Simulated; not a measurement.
## How far PBE and r2SCAN part for TiN, uniaxial strain ε_xx = +2.88 %

Base system: TiN in the rock salt structure (space group Fm-3m, No. 225; a = 4.2476 Å; relaxed with 0.1 eV smearing). Axes: x, y, z lie along the cube axes.

(Cell as relaxed with PBE.)

Levels (PAW): PBE (420 eV, no SOC); r2SCAN (500 eV, no spin-orbit coupling).

Each level relaxes its own structure.

```json
[
 {"base": "volume per atom", "PBE": "9.58 Å³", "r2SCAN": "9.48 Å³"},
 {"base": "lattice parameter a", "PBE": "4.248 Å", "r2SCAN": "4.233 Å"},
 {"base": "band gap", "PBE": "zero", "r2SCAN": "zero"}
]
```

Perturbation: uniaxial strain ε_xx = +2.88 %, all other strain components held at zero, atoms relaxed at fixed cell.

```csv
quantity,PBE,r2SCAN
"pressure (mean of the normal stresses, compression positive)",-6.9 GPa,-7.4 GPa
energy relative to the base (free energy F),+13 meV/atom,+13 meV/atom
shortest interatomic distance,2.124 Å,2.117 Å
```

PBE's pressure lies 0.5 GPa above r2SCAN's; PBE's shortest interatomic distance lies 0.007 Å above r2SCAN's (0.3 %); the two agree on the energy relative to the base. Neither level is exact; r2SCAN is the comparison here, not a measurement.

Stability against distortions was not tested. All final runs are without spin polarisation. An odd electron count without spin: TiN.
